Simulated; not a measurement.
We look at the formation energy of the neutral C_i in Si (diamond, Fd-3m). Reaction: 63 Si (diamond) + SiC (3C, zinc blende) → cell A.

Cell A: a supercell of 64 sites of Si (diamond, Fd-3m) with C off the lattice sites (3 Si at 1.76–1.83 Å); spin state with PBE: run without spin, k-point mesh 2×2×2.
```yaml
crystal:
  lattice:
    - [10.93998, 0.00000, 0.00000]
    - [0.00000, 10.93998, 0.00000]
    - [0.00000, 0.00000, 10.93998]
  atoms:
    - { symbol: Si, position: [0.00000, 0.00000, 0.06328] }
    - { symbol: Si, position: [0.13580, 0.13580, 0.14702] }
    - { symbol: Si, position: [0.99834, 0.25576, 0.25897] }
    - { symbol: Si, position: [0.12680, 0.37995, 0.37684] }
    - { symbol: Si, position: [0.25576, 0.99834, 0.25897] }
    - { symbol: Si, position: [0.37995, 0.12680, 0.37684] }
    - { symbol: Si, position: [0.24881, 0.24881, 0.00005] }
    - { symbol: Si, position: [0.37491, 0.37491, 0.12391] }
    - { symbol: Si, position: [0.00000, 0.00000, 0.50211] }
    - { symbol: Si, position: [0.12786, 0.12786, 0.62133] }
    - { symbol: Si, position: [0.00225, 0.25472, 0.74323] }
    - { symbol: Si, position: [0.12398, 0.37461, 0.87547] }
    - { symbol: Si, position: [0.25472, 0.00225, 0.74323] }
    - { symbol: Si, position: [0.37461, 0.12398, 0.87547] }
    - { symbol: Si, position: [0.25271, 0.25271, 0.49822] }
    - { symbol: Si, position: [0.37593, 0.37593, 0.62676] }
    - { symbol: Si, position: [0.00000, 0.50000, 0.00064] }
    - { symbol: Si, position: [0.12371, 0.62821, 0.12354] }
    - { symbol: Si, position: [0.00166, 0.74424, 0.25897] }
    - { symbol: Si, position: [0.12559, 0.87441, 0.37929] }
    - { symbol: Si, position: [0.25006, 0.50225, 0.24736] }
    - { symbol: Si, position: [0.37514, 0.62486, 0.37420] }
    - { symbol: Si, position: [0.23730, 0.76270, 0.99584] }
    - { symbol: Si, position: [0.37179, 0.87629, 0.12354] }
    - { symbol: Si, position: [0.00000, 0.50000, 0.50108] }
    - { symbol: Si, position: [0.12589, 0.62234, 0.62403] }
    - { symbol: Si, position: [0.99775, 0.74528, 0.74323] }
    - { symbol: Si, position: [0.11304, 0.88696, 0.85422] }
    - { symbol: Si, position: [0.25015, 0.50002, 0.75167] }
    - { symbol: Si, position: [0.37001, 0.62999, 0.87678] }
    - { symbol: Si, position: [0.25155, 0.74845, 0.50138] }
    - { symbol: Si, position: [0.37766, 0.87411, 0.62403] }
    - { symbol: Si, position: [0.50000, 0.00000, 0.00064] }
    - { symbol: Si, position: [0.62821, 0.12371, 0.12354] }
    - { symbol: Si, position: [0.50225, 0.25006, 0.24736] }
    - { symbol: Si, position: [0.62486, 0.37514, 0.37420] }
    - { symbol: Si, position: [0.74424, 0.00166, 0.25897] }
    - { symbol: Si, position: [0.87441, 0.12559, 0.37929] }
    - { symbol: Si, position: [0.76270, 0.23730, 0.99584] }
    - { symbol: Si, position: [0.87629, 0.37179, 0.12354] }
    - { symbol: Si, position: [0.50000, 0.00000, 0.50108] }
    - { symbol: Si, position: [0.62234, 0.12589, 0.62403] }
    - { symbol: Si, position: [0.50002, 0.25015, 0.75167] }
    - { symbol: Si, position: [0.62999, 0.37001, 0.87678] }
    - { symbol: Si, position: [0.74528, 0.99775, 0.74323] }
    - { symbol: Si, position: [0.88696, 0.11304, 0.85422] }
    - { symbol: Si, position: [0.74845, 0.25155, 0.50138] }
    - { symbol: Si, position: [0.87411, 0.37766, 0.62403] }
    - { symbol: Si, position: [0.50000, 0.50000, 0.99880] }
    - { symbol: Si, position: [0.62509, 0.62509, 0.12391] }
    - { symbol: Si, position: [0.49775, 0.74994, 0.24736] }
    - { symbol: Si, position: [0.62005, 0.87320, 0.37684] }
    - { symbol: Si, position: [0.74994, 0.49775, 0.24736] }
    - { symbol: Si, position: [0.87320, 0.62005, 0.37684] }
    - { symbol: Si, position: [0.75119, 0.75119, 0.00005] }
    - { symbol: Si, position: [0.86420, 0.86420, 0.14702] }
    - { symbol: Si, position: [0.50000, 0.50000, 0.49994] }
    - { symbol: Si, position: [0.62407, 0.62407, 0.62676] }
    - { symbol: Si, position: [0.49998, 0.74985, 0.75167] }
    - { symbol: Si, position: [0.62539, 0.87602, 0.87547] }
    - { symbol: Si, position: [0.74985, 0.49998, 0.75167] }
    - { symbol: Si, position: [0.87602, 0.62539, 0.87547] }
    - { symbol: Si, position: [0.74729, 0.74729, 0.49822] }
    - { symbol: Si, position: [0.87214, 0.87214, 0.62133] }
    - { symbol: C, position: [0.00000, 0.00000, 0.90240] }
```

Reference: Si (diamond, Fd-3m), 64 atoms in the cell, the relaxed perfect crystal repeated, atoms not moved again, k-point mesh 2×2×2 on the run's own vectors.

Reference: SiC (3C, zinc blende, F-43m), 2 atoms in the cell, k-point mesh 14×14×14 on the run's own vectors. Conventional cell: a = b = c = 4.380 Å, α = β = γ = 90.00°.

Plane-wave PAW calculations with the program, its default PAW set, cutoff 420 eV. The structures are at rest with PBE, within the held lattices; other levels are single points on them. HSE06 runs on coarser k-point meshes, mended by the PBE difference between the two meshes. Neutral cells; Fermi-Dirac smearing of at most 0.05 eV in the solids, energies taken to zero width. The lattices are those relaxed with PBE, so at other levels the solids can be strained, which adds to the spread. Larger cells are relaxed from a start prepared with the learned potential CHGNet till forces fall under 0.03 eV/Å, which some starts already meet. A dispersion term (D3(BJ), or D4 for r2SCAN) was computed beside these levels and is taken off wherever the name lacks it. The PAW files were made for PBE and serve at the other functionals too. Space groups of crystals are read within 0.01 Å. Nuclei at rest; no vibrational terms. The structures are the rest points that the relaxations reached, not proven lowest. No correction for cell size. The state moves with the level: A is free of partly filled levels with HSE06 but metallic or partly filled with PBE. Mesh and cell size may move defect energies by 0.1 eV or more.

Task: What value does PBE give?

Result: 3.92 eV, for 63 Si (diamond) + SiC (3C, zinc blende) → cell A.

Task: How does the value move with the functional?

Result: 
| Method | value (eV) | less PBE |
|---|---|---|
| HSE06 | 4.38 | 0.46 |

The levels shown span 0.46 eV, from PBE (3.92) to HSE06 (4.38).
